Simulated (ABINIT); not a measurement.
Several settings converged on CoAl (P4mm, 2 atoms in the cell)

```
CoAl
1.0
    2.85142     0.00000     0.00000
    0.00000     2.85142     0.00000
    0.00000     0.00000     2.85142
Al Co
1 1
Direct
  0.50000   0.50000   0.51753
  0.00000   0.00000   0.00000
```

Base method: PBEsol, norm-conserving pseudopotentials (PseudoDojo nc-sr-04 PBEsol standard) (plane waves; ABINIT).

Base settings: pseudos = [Al.upf, Co.upf]; ecut = 48 Ha; ixc = -116133; occopt = 7; tsmear = 0.1 eV; ngkpt = 4 4 4; nshiftk = 1; shiftk = 0 0 0; potentials = PseudoDojo nc-sr-04 PBEsol standard; nband = 15.

The count of work is k-points × plane waves × bands × iterations; it is no time. Core times come from one kind of shared machine, to one figure; runs under 30 s give none.

**The cutoff for other potential files**

Level: DFT, PBEsol, plane waves, PAW (JTH v2.0 PBE PAW, files made for PBE).

In this ladder: pseudos = [Al.GGA_PBE-JTH.xml, Co.GGA_PBE-JTH.xml]; potentials = JTH v2.0 PBE PAW; pawxcdev = 0. Moved along: pawecutdg.

The second cell is the first with its lattice scaled by 0.98.

The mesh stays at the base's, so the ladder's end is converged at best in this setting alone.

Only quantities that move along the ladder and can be compared are tabulated.

| ecut | free energy less the last step's (meV/atom) | energy of the compressed cell less the first (meV/atom) | pressure (GPa) | count of work / last | core time / last (rough) |
|---|---|---|---|---|---|
| 14 Ha | 139.30 | 12.99 | -3.97 | 0.075 | – |
| 16 Ha | 106.70 | 13.45 | -6.17 | 0.10 | – |
| 21 Ha | 18.03 | 13.28 | -4.25 | 0.14 | 0.5 |
| 26 Ha | 8.39 | 12.04 | -2.97 | 0.21 | – |
| 30 Ha | 5.51 | 11.88 | -3.18 | 0.32 | 0.6 |
| 36 Ha | 1.12 | 11.87 | -3.03 | 0.40 | 0.5 |
| 45 Ha | 0.51 | 11.89 | -2.99 | 0.68 | 0.7 |
| 60 Ha | 0.00 | 11.87 | -2.94 | 1.0 | 1 |

Coarsest ecut that holds the free energy within 5 meV/atom of the last step, with all finer ones: 36 Ha, at 0.40 of the last step's count of work; the step before is off by 5.5 meV/atom.

Coarsest ecut that holds the pressure within 0.2 GPa of the last step, with all finer ones: 36 Ha, at 0.40 of the last step's count of work; the step before is off by 0.23 GPa.

Coarsest ecut that holds the energy of the compressed cell less the first within 0.2 meV/atom of the last step, with all finer ones: 26 Ha, at 0.21 of the last step's count of work; the step before is off by 1.4 meV/atom.

The energy difference between the two cells stays within 1 meV/atom of the last step's from 26 Ha on, the total only from 45 Ha on: much of the error is common to both cells and cancels.

Two neighbours can agree and both be off: 16 Ha and 21 Ha differ by 0.17 meV/atom in the energy of the compressed cell less the first, yet both lie at least 1.4 meV/atom from the last step.

At the lowest cutoff the pressure lies 1.0 GPa under the last step's, the usual sign of Pulay stress in an incomplete plane-wave basis.

**The cutoff for other potential files**

Level: DFT, PBEsol, plane waves, norm-conserving pseudopotentials (PseudoDojo nc-fr-04 PBEsol standard).

In this ladder: potentials = PseudoDojo nc-fr-04 PBEsol standard.

The second cell is the first with its lattice scaled by 0.98.

The mesh stays at the base's, so the ladder's end is converged at best in this setting alone.

Only quantities that move along the ladder and can be compared are tabulated.

```tsv
ecut	free energy less the last step's (meV/atom)	energy of the compressed cell less the first (meV/atom)	pressure (GPa)	largest difference of a force vector from the last step's (eV/Å)	count of work / last	core time / last (rough)
22 Ha	14678.47	-155.81	-714.02	0.028	0.095	–
26 Ha	5369.77	-76.35	-362.34	0.028	0.11	–
34 Ha	384.79	14.82	-50.86	0.001	0.18	–
41 Ha	16.15	8.42	-6.66	0.000	0.24	–
48 Ha	1.59	9.04	-3.56	0.000	0.30	0.5
58 Ha	1.09	9.01	-3.55	0.000	0.44	0.6
72 Ha	0.66	9.01	-3.55	0.000	0.65	0.6
96 Ha	0.00	8.97	-3.54	0.000	1.0	1
```

Coarsest ecut that holds the energy of the compressed cell less the first within 0.2 meV/atom of the last step, with all finer ones: 48 Ha, at 0.30 of the last step's count of work; the step before is off by 0.55 meV/atom.

Coarsest ecut that holds the free energy within 5 meV/atom of the last step, with all finer ones: 48 Ha, at 0.30 of the last step's count of work; the step before is off by 16 meV/atom.

Coarsest ecut that holds the pressure within 1 GPa of the last step, with all finer ones: 48 Ha, at 0.30 of the last step's count of work; the step before is off by 3.1 GPa.

The energy difference between the two cells stays within 1 meV/atom of the last step's from 41 Ha on, the total only from 72 Ha on: much of the error is common to both cells and cancels.

At the lowest cutoff the pressure lies 710 GPa under the last step's, the usual sign of Pulay stress in an incomplete plane-wave basis.

**The relaxed cell against the cutoff**

On CoAl (Pm-3m, 2 atoms in the cell): atoms on their sites.

In this ladder: ionmov = 3; ntime = 40; tolmxf = 0.0002 Ha/bohr; optcell = 2; dilatmx = 1.08; ecutsm = 0.5 Ha.

The mesh stays at the base's, so the ladder's end is converged at best in this setting alone.

Only quantities that move along the ladder and can be compared are tabulated.

| ecut | relaxed volume (Å³/atom) | relaxation steps | core time / last (rough) |
|---|---|---|---|
| 24 Ha | 11.309 | 29 | 2 |
| 29 Ha | 11.311 | 13 | 0.7 |
| 34 Ha | 11.285 | 11 | 0.6 |
| 41 Ha | 11.347 | 5 | 0.3 |
| 48 Ha | 11.350 | 3 | 0.2 |
| 58 Ha | 11.349 | 4 | 0.4 |
| 72 Ha | 11.350 | 3 | 0.3 |
| 96 Ha | 11.351 | 3 | 1 |

Coarsest ecut that holds the relaxed volume within 0.057 Å³/atom of the last step, with all finer ones: 41 Ha, at about 0.3 of the last step's time; the step before is off by 0.066 Å³/atom.

At the lowest cutoff the cell relaxes to a volume 0.4 % smaller than at the highest.

On the base run: the starting cell has typed, rounded lattice constants, without a prior relaxation at this level. Its lattice was rescaled by up to half a per cent. One atom was moved a little off its site on purpose. Spin polarisation is off. Without a gap this mesh is coarse (it stands for a supercell whose shortest vector is 11 Å).
